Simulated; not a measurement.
**Point defect O interstitial started on S in monolayer 1H MoS2**

Computed with PBE, PAW (plane waves to 420 eV). Cell: 48 sites, 4×4×1; final energies on a 3×3×1 Γ-centred mesh. Site at the start: bound to S, open side.  Spin–orbit coupling is left out. Each state is the lowest found from its start.

The name describes the start; the neighbours show where the added atom ended.

```csv
charge,moment (μB),point group,largest move off a lattice site (Å),neighbours of the added atom at the end (Å),above the lowest spin state (eV)
0,not spin-polarised,C3v,0.10,S 1.49,0.00
0,0.0,C3v,0.10,S 1.49,0.00
```

Point groups are those of the whole cell at tolerances of 0.03 and 0.1 Å ("near" where only the looser one holds); none is given for unsettled states.

Starting moments that weren't kept: charge 0 began with 2 μB and ended with 0.0.
